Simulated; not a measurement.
System: TeO2 (Pbca, No. 61). Method: r²SCAN (PAW).

Run with plane-wave cutoff 560 eV, 6×6×4 k mesh (along the axes of the cell as run), Fermi–Dirac smearing 0.01 eV, scalar-relativistic PAW data made under PBE.

Shape and atoms are relaxed at each volume.

The direct gap at Γ against volume; x = 100 ln(V/15.927 Å³). One gap is withheld.

```tsv
V (Å³/atom)	x	gap (eV)
15.290	-4.08	?
15.608	-2.02	2.651
15.927	0.00	2.699
16.245	1.98	2.747
16.564	3.92	2.798
```

Question: Fit a straight line to the rows shown, give the volume deformation potential and predict the withheld gap.

Answer: Means of the 4 rows: x̄ = 0.970, ȳ = 2.7237 eV. Σ(x − x̄)(y − ȳ) = 0.4841 and Σ(x − x̄)² = 19.604, so the slope is 0.0247 eV per unit of x, and dE_g/d ln V = 2.5 eV. At x = -4.08: 2.7237 + (0.0247) × (-4.08 − (0.970)) = 2.599 eV. The run gives 2.606 eV, 0.007 eV above the line, as the curve bends the same way over all rows.

Spin–orbit coupling is not included.

Note: the bulk modulus comes from volumes at which shape and atoms were relaxed.
